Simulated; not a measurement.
We consider SnO2 (model structure, started from the polar ZrO2 type, Pbcn, No. 60, 12 atoms in the cell), described by PBEsol (plane waves, PAW).

Numerical settings: plane-wave cutoff 520 eV, 6×8×6 k mesh (along the axes of the cell as run), Fermi–Dirac smearing 0.01 eV, scalar-relativistic PAW data made under PBE.

Cell (relaxed with PBEsol):

```cif
data_O8Sn4
_chemical_formula_sum 'Sn4 O8'
_space_group_name_H-M_alt 'Pbcn'
_space_group_IT_number 60
_space_group_name_Hall '-P 2n 2ab'
_cell_length_a 4.74375
_cell_length_b 5.75036
_cell_length_c 5.24815
_cell_angle_alpha 90.000
_cell_angle_beta 90.000
_cell_angle_gamma 90.000
loop_
_space_group_symop_operation_xyz
  'x, y, z'
  '-x, -y, -z'
  '-x+1/2, -y+1/2, z+1/2'
  'x+1/2, y+1/2, -z+1/2'
  'x+1/2, -y+1/2, -z'
  '-x+1/2, y+1/2, z'
  '-x, y, -z+1/2'
  'x, -y, z+1/2'
loop_
_atom_site_label
_atom_site_type_symbol
_atom_site_symmetry_multiplicity
_atom_site_Wyckoff_symbol
_atom_site_fract_x
_atom_site_fract_y
_atom_site_fract_z
_atom_site_occupancy
Sn1 Sn 4 c 0.00000 0.66646 0.25000 1
O1 O 8 d 0.23086 0.39446 0.42228 1
```

Problem. Give the computed band gap and smallest direct gap on the k points sampled.

Solution. 
band gap: 1.25 eV
smallest direct gap on the k points sampled: 1.26 eV

Note: the relaxation could raise the start's symmetry but not lower it, so the cell can be a saddle point.

Spin–orbit coupling is not included.

Cost on a shared machine: roughly 80 core-seconds.

A model structure was made by putting elements into a prototype or built by hand; it is no filed structure, need not be a known phase, and can be a saddle point held by its symmetry.
